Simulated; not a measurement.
**LuIr$_{2}$ in the cubic Laves (MgCu2 type) structure (space group Fd-3m, No. 227)**

```yaml
crystal:
  lattice:
    - [0.00000, 3.71321, 3.71321]
    - [3.71321, 0.00000, 3.71321]
    - [3.71321, 3.71321, 0.00000]
  atoms:
    - { symbol: Lu, position: [0.25000, 0.25000, 0.25000] }
    - { symbol: Lu, position: [0.00000, 0.00000, 0.00000] }
    - { symbol: Ir, position: [0.62500, 0.12500, 0.62500] }
    - { symbol: Ir, position: [0.62500, 0.62500, 0.62500] }
    - { symbol: Ir, position: [0.12500, 0.62500, 0.62500] }
    - { symbol: Ir, position: [0.62500, 0.62500, 0.12500] }
```

Calculations: Kohn–Sham DFT with the PBEsol functional, run with PAW and 420 eV plane waves, without spin-orbit coupling. k-mesh 11×11×11 (Γ-centred); smearing 0.05 eV (Fermi–Dirac).

The volume per atom is 17.07 Å³ and the density is 18.14 g/cm³. The band gap is zero and the total energy comes out as -12737.294 eV/atom (σ→0; compares only within this code and set-up).

Whether these cells are dynamically stable was not tested. The final runs are not spin-polarised.
